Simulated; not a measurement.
Adsorption energy and surface dipole of H on the 1x1 (111) surface of fcc Al, one in a 1x1 cell, started at the site 'hollow Al-Al-Al over Al at depth 4.6 Å', worked from the runs' numbers; total energies count from the potentials' own zero.

These are PBE (plane waves to 420 eV, PAW) values and carry that method's errors.

Model: slab of 4 Al atoms, 7.0 Å thick at the start under the adsorbate (thin: gaps and levels are the slab's own), 12x12x1 mesh, Fermi-Dirac 0.1 eV, dipole correction, 2 atoms held, the rest relaxed; symmetry of the start imposed; no spin, no spin-orbit, no U, no dispersion correction. At the end it is bonded to 3 Al. In PBE it is, or lies within 0.03 eV of, the lowest of the starts that converged.

```
quantity                                                           value
----------------------------------------------------------  ------------
slab with the adsorbate                                     -2164.798 eV
clean slab, same cell and mesh                              -2149.255 eV
reference, ½ H2(g)                                            -15.872 eV
area of the cell                                                 7.07 Å²
change of the step from the bottom to the top vacuum level     -0.320 eV
```

Problem. What is the adsorption energy against this reference?

Solution. E(slab + adsorbate) − E(slab) − E(reference) = 0.33 eV, so in this state the adsorbate is less stable than in the reference, at a coverage of 14.14 a nm².
